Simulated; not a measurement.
Native point defects in rock-salt CaO, Ca-rich limit (Δμ(Ca) = 0.00 eV, Δμ(O) = -5.89 eV), Fermi level 3.30 eV above the valence-band maximum.

The numbers are results of PBE, PAW (plane waves to 420 eV), not measurements. Details: 64-site cell; 2×2×2 shifted k-points; host gap 3.66 eV; charged states image-corrected; corrections pass 1 eV, so highly charged states may be off by several tenths; flagged in the runs: for some of the defects a doubtful potential alignment.

```json
[
 {"defect": "O interstitial", "charge": "0", "E_f at the VBM (eV)": "7.23"},
 {"defect": "O interstitial", "charge": "−1", "E_f at the VBM (eV)": "9.67"},
 {"defect": "O interstitial", "charge": "−2", "E_f at the VBM (eV)": "11.46"},
 {"defect": "Ca interstitial", "charge": "+2", "E_f at the VBM (eV)": "0.06"},
 {"defect": "O vacancy", "charge": "+2", "E_f at the VBM (eV)": "-3.42"},
 {"defect": "O vacancy", "charge": "+1", "E_f at the VBM (eV)": "-2.04"},
 {"defect": "O vacancy", "charge": "0", "E_f at the VBM (eV)": "0.78"}
]
```

Q: Which of these defects is cheapest at this Fermi level, each in its lowest charge state (E_f = E_f(VBM) + q E_F)?

A: O vacancy: q = 0, 0.78 + (0)(3.3) = 0.78 eV; O interstitial: q = −2, 11.46 + (−2)(3.3) = 4.86 eV; Ca interstitial: q = +2, 0.06 + (+2)(3.3) = 6.66 eV. Not listed: Ca vacancy, O interstitial started as a split pair with O. The cheapest of those listed is O vacancy.
